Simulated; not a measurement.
## MoSi2, response to strain

Consider MoSi2 (space group I4/mmm, No. 139; relaxed with 0.1 eV smearing).

```
CELL_PARAMETERS angstrom
     -1.60843     1.60843     3.93738
      1.60843    -1.60843     3.93738
      1.60843     1.60843    -3.93738
ATOMIC_POSITIONS crystal
  Mo 0.00000 0.00000 0.00000
  Si 0.33507 0.33507 0.00000
  Si 0.66493 0.66493 0.00000
```

Cartesian axes are those of the cell as printed.

Strains are applied to the cell and any free atomic positions relax; under biaxial strain the out-of-plane vector relaxes too; under stress the whole cell relaxes.

Calculations: unnamed code, PBE, PAW, cutoff 420 eV, no SOC, earlier PAW set.

Notes on the quantities. pressure: mean of the normal stresses, compression positive; energy relative to the base: free energy F.

| change | volume per atom | pressure | energy relative to the base |
|---|---|---|---|
| base | 13.58 Å³ | 0.0 GPa | 0 meV/atom |
| biaxial strain −3.60 %, plane normal [001], relaxed out of plane | 12.82 Å³ | 12.9 GPa | +56 meV/atom |
| biaxial strain −3.17 %, plane normal [001], relaxed out of plane | 12.91 Å³ | ___ | +43 meV/atom |
| biaxial strain −2.44 %, plane normal [001], relaxed out of plane | 13.06 Å³ | 8.4 GPa | +25 meV/atom |
| biaxial strain +2.86 %, plane normal [001], relaxed out of plane | 14.24 Å³ | -7.9 GPa | +30 meV/atom |
| isotropic strain +1.01 % | 14.00 Å³ | -5.8 GPa | ___ |
| isotropic strain +5.23 % | 15.83 Å³ | -22.0 GPa | +178 meV/atom |
| uniaxial strain ε_yy = −1.34 % | 13.40 Å³ | 2.7 GPa | +3.0 meV/atom |
| uniaxial strain ε_yy = +1.23 % | 13.75 Å³ | ___ | ___ |
| uniaxial stress, 0.5 GPa compression along x | 13.57 Å³ | – | 0.0 meV/atom |

Complete the table.


- biaxial strain −3.17 %, plane normal [001], relaxed out of plane, pressure: 11.2 GPa
- isotropic strain +1.01 %, energy relative to the base: +7.7 meV/atom
- uniaxial strain ε_yy = +1.23 %, pressure: -2.3 GPa
- uniaxial strain ε_yy = +1.23 %, energy relative to the base: +2.4 meV/atom

Stability under load was not tested beyond the relaxation. The final runs are not spin-polarised.
